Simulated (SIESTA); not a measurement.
A self-consistent single point of CsCaH3 (P4mm, 5 atoms in the cell) with SIESTA.

Method of the run: LDA PW92, numerical atomic orbitals TZP, PseudoDojo LDA standard norm-conserving potentials (rewritten from UPF to PSML) (SIESTA).

The change in words: 1 x 1 x 1 supercell, one Ca atom moved by 0.02 angstrom along z; ElectronicTemperature: 10 K → 50 meV. Reference geometry:
```yaml
crystal:
  lattice:
    - [4.59808, 0.00000, 0.00000]
    - [0.00000, 4.59808, 0.00000]
    - [0.00000, 0.00000, 4.59808]
  atoms:
    - { symbol: Cs, position: [0.00000, 0.00000, 0.00000] }
    - { symbol: Ca, position: [0.50000, 0.50000, 0.50000] }
    - { symbol: H, position: [0.50000, 0.00000, 0.50000] }
    - { symbol: H, position: [0.00000, 0.50000, 0.50000] }
    - { symbol: H, position: [0.50000, 0.50000, 0.00000] }
```

Reference input (self-consistent single point, DFT, LDA PW92, numerical atomic orbitals TZP, PseudoDojo LDA standard norm-conserving potentials (rewritten from UPF to PSML)): XC.functional = LDA; XC.authors = PW92; potentials = PseudoDojo LDA standard; PAO.BasisSize = TZP; PAO.EnergyShift = 0.005 Ry; MeshCutoff = 350 Ry; kgrid.MonkhorstPack = 6 6 6; OccupationFunction = FD; ElectronicTemperature = 10 K; MaxSCFIterations = 150; SCF.Mixer.Method = Pulay; SCF.Mixer.Weight = 0.2. This run's input differs from it in these lines:

```diff
@@ -20,3 +20,3 @@
      0.000000000    0.000000000    0.000000000  1
-     0.500000000    0.500000000    0.500000000  2
+     0.500000000    0.500000000    0.504350000  2
      0.500000000    0.000000000    0.500000000  3
@@ -37,3 +37,3 @@
 OccupationFunction           FD
-ElectronicTemperature        10 K
+ElectronicTemperature        50.0 meV
```

Output (repeated stretches shortened):

```
        iscf     Eharris(eV)        E_KS(eV)     FreeEng(eV)     dDmax    Ef(eV) dHmax(eV)
   scf:    1    -1727.834174    -1735.795791    -1735.795791  1.367485 -5.782278  3.964852
   scf:    2    -1737.158978    -1736.503859    -1736.503859  0.082754 -6.223760  2.678332
   scf:    3    -1737.470272    -1737.099171    -1737.099171  0.226852 -5.168399  0.188133
   scf:    4    -1737.099789    -1737.099504    -1737.099504  0.006503 -5.262113  0.060540
   scf:    5    -1737.099558    -1737.099535    -1737.099535  0.003843 -5.304207  0.005708
   scf:    6    -1737.099540    -1737.099538    -1737.099538  0.001937 -5.306461  0.000286
   scf:    7    -1737.099538    -1737.099538    -1737.099538  0.000049 -5.306371  0.000219
   scf:    8    -1737.099538    -1737.099538    -1737.099538  0.000018 -5.306293  0.000041
   scf:    9    -1737.099538    -1737.099538    -1737.099538  0.000005 -5.306282  0.000008
SCF Convergence by DM+H criterion
max |DM_out - DM_in|         :     0.0000049237
max |H_out - H_in|      (eV) :     0.0000083592
SCF cycle converged after 9 iterations

Using DM_out to compute the final energy and forces

siesta: E_KS(eV) =            -1737.0995

siesta: E_KS - E_eggbox =     -1737.0995

siesta: Atomic forces (eV/Ang):
     1    0.000000    0.000000    0.024225
     2    0.000000    0.000000   -0.127810
     3   -0.000000    0.000000    0.008191
     4   -0.000000   -0.000000    0.008191
     5   -0.000000   -0.000000    0.086205
   Tot    0.000000    0.000000   -0.000998
   Max    0.127810
   Res    0.040404    sqrt( Sum f_i^2 / 3N )
   Max    0.127810    constrained

Stress tensor Voigt[x,y,z,yz,xz,xy] (kbar):       -6.53       -6.53       -6.64        0.00       -0.00       -0.00
   [... lines left out ...]
siesta: FreeEng =     -1737.099538
   [... lines left out ...]
siesta:    -0.004077   -0.000000   -0.000000
siesta:    -0.000000   -0.004077   -0.000000
siesta:    -0.000000    0.000000   -0.004142

siesta: Cell volume =         97.214423 Ang**3

siesta: Pressure (static):
siesta:                Solid            Molecule  Units
siesta:           0.00004464          0.00005425  Ry/Bohr**3
siesta:           0.00409896          0.00498139  eV/Ang**3
siesta:           6.56726113          7.98106826  kBar
```

The run converged in 9 iterations. Against the reference run the free energy hardly moves (within 1 meV/atom), the pressure hardly changes (0.65 to 0.66 GPa), the largest force goes from 0.000 to 0.128 eV/Å and the gap on the mesh moves little (3.864 to 3.863 eV).

The starting cell comes from a database of computed structures (which also holds hypothetical and non-ambient phases and stackings), without a prior relaxation at this level. Its lattice was rescaled by up to half a per cent. For this run, on top of that: 1 x 1 x 1 supercell, one Ca atom moved by 0.02 angstrom along z. Values carry the incompleteness of an atom-centred basis. The basis of the alkali or alkaline-earth atoms may lack their empty d shell, which can raise the gap.
